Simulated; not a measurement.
# How the band gap of HfO2 (Pca2₁, No. 29, 12 atoms in the cell; start mp-685097; a measured phase of this formula has another space group) moves with the method

No measured value is used here.

| level (code) | value (eV) | cell (Å³/atom) |
|---|---|---|
| LDA | 4.26 | 11.02 |
| PBE+SOC | 4.43 (indirect) | 11.02 |
| PBEsol+SOC | 4.32 (indirect) | 11.02 |
| PBE-D3(BJ) | ? | 11.22 |
| r²SCAN+SOC | 4.94 (indirect) | 11.02 |
| dielectric-dependent PBEsol hybrid | 6.26 | 11.02 |
| HSE06+SOC | ? | 11.02 |
| PBE0 | 6.92 | 11.02 |

### Question
Complete the blanks.

### Answer

- PBE-D3(BJ), value (eV): 4.40
- HSE06+SOC, value (eV): 6.12 (indirect)

Computed values are for a static lattice. Levels without +SOC have no spin–orbit coupling; where heavier elements are present it shifts gaps, mostly down, and can invert bands.  The dielectric-dependent PBEsol hybrid took an exact-exchange fraction of 0.195 (1/ε∞ as computed). PBE+SOC, PBEsol+SOC, r²SCAN+SOC: the gap is read on the k mesh or supercell of the run alone and can be too large. Values are at the PBEsol cell; PBE-D3(BJ) at the level's own equilibrium cell. Cutoffs and k meshes differ between the levels. The program's density-functional and Hartree–Fock values are scalar-relativistic unless marked +SOC, with PAW data made under PBE.

A start named mp-… is a Materials Project structure, which need not be a measured phase.
